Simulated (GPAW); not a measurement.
GPAW run on Be (P1, 4 atoms in the cell): self-consistent single point.

Computed with PBE, GPAW PAW datasets PBE (gpaw-data 1.0.1) (plane waves; GPAW).

```yaml
crystal:
  lattice:
    - [2.27001, 0.00000, 0.00000]
    - [-1.13501, 1.96589, 0.00000]
    - [0.00000, 0.00000, 7.30379]
  atoms:
    - { symbol: Be, position: [0.99859, 0.99696, 0.99824] }
    - { symbol: Be, position: [0.01156, 0.01402, 0.50010] }
    - { symbol: Be, position: [0.33109, 0.66117, 0.25682] }
    - { symbol: Be, position: [0.65877, 0.32786, 0.74485] }
```

Reference input (self-consistent single point, DFT PBE, plane waves, GPAW PAW datasets PBE (gpaw-data 1.0.1)): mode = pw; ecut = 800 eV; xc = PBE; kpts = 11 11 3; mesh shift (steps) = 0 0 0; occupations.name = methfessel-paxton; occupations.width = 0.136 eV; occupations.order = 1; nbands = -10; convergence.density = 1e-05 e/electron; symmetry.symmorphic = false; symmetry.tolerance = 0.0005. This run's input differs from it in these lines:

```diff
@@ -14,3 +14,3 @@
 
-calc = GPAW(mode={'name': 'pw', 'ecut': 800},
+calc = GPAW(mode={'name': 'pw', 'ecut': 560},
             xc='PBE',
```

Output, abridged:

```
     iter     time        total  log10-change:
                         energy   eigst   dens
iter:   1 --:--:--   -14.616630
iter:   2 --:--:--   -14.616375   -1.98  -1.38
iter:   3 --:--:--   -14.613905c  -3.27  -1.41
iter:   4 --:--:--   -14.616315c  -3.76  -1.55
iter:   5 --:--:--   -14.623279   -3.46  -1.75
iter:   6 --:--:--   -14.623372   -4.98  -2.32
iter:   7 --:--:--   -14.623392c  -5.74  -2.59
iter:   8 --:--:--   -14.623364c  -6.16  -2.74
iter:   9 --:--:--   -14.623361c  -7.40c -2.98
iter:  10 --:--:--   -14.623352c  -7.06  -3.06
iter:  11 --:--:--   -14.623349c  -7.94c -3.16
iter:  12 --:--:--   -14.623348c  -6.60  -3.22
iter:  13 --:--:--   -14.623348c  -8.87c -3.89
iter:  14 --:--:--   -14.623348c  -8.21c -3.94
iter:  15 --:--:--   -14.623348c  -9.94c -4.34
iter:  16 --:--:--   -14.623348c  -9.16c -4.41
iter:  17 --:--:--   -14.623348c -10.00c -4.68
iter:  18 --:--:--   -14.623348c -11.01c -4.80
iter:  19 --:--:--   -14.623348c -10.57c -4.83
iter:  20 --:--:--   -14.623348c -11.28c -5.09c
Converged after 20 iterations.

Dipole moment: (-0.096260, -0.188814, 0.328432) |e|*Ang

Energy contributions relative to reference atoms: (reference = -1592.739894)

Kinetic:        +10.739645
Potential:       -3.929289
External:        +0.000000
XC:             -21.189538
Entropy (-ST):   -0.000470
Local:           -0.243852
SIC:             +0.000000
--------------------------
Free energy:    -14.623504
Extrapolated:   -14.623348

Showing only first 2 kpts
 Kpt  Band  Eigenvalues  Occupancy
  0     2     -1.84512    2.00000
  0     3      2.70946    2.00000
  0     4      7.89375   -0.07006
  0     5     17.01781    0.00000

  1     2     -0.29376    2.00000
  1     3      1.55288    2.00000
  1     4      9.57179   -0.00000
  1     5     13.02847    0.00000

Fermi level: 7.71976

No gap
No difference between direct/indirect transitions
Energy (eV): -14.623348

Forces in eV/Ang:
  0 Be   -0.01580   -0.00914    0.11555
  1 Be   -0.05981   -0.14578    0.03926
  2 Be    0.01526    0.08044   -0.41866
  3 Be    0.06036    0.07448    0.26385

Stress tensor:
     0.008334    -0.000862    -0.000340
    -0.000862     0.008326     0.000328
    -0.000340     0.000328     0.023087
Stress (GPa, Voigt): [ 1.3353  1.334   3.699   0.0526 -0.0545 -0.1381]
```

The run converged in 20 iterations. GPAW prints stress with tension positive. Against the reference run the free energy rises by 1.4 meV/atom, the pressure moves little (-2.05 to -2.12 GPa) and the largest force moves little (0.426 to 0.427 eV/Å).

The starting cell was generated: these elements placed on a structure prototype, without a prior relaxation; it need not be a known phase or ordering of this composition. Its atoms were displaced at random from the sites of space group no. 194.

Cost on one core of a shared machine: roughly 70 s.
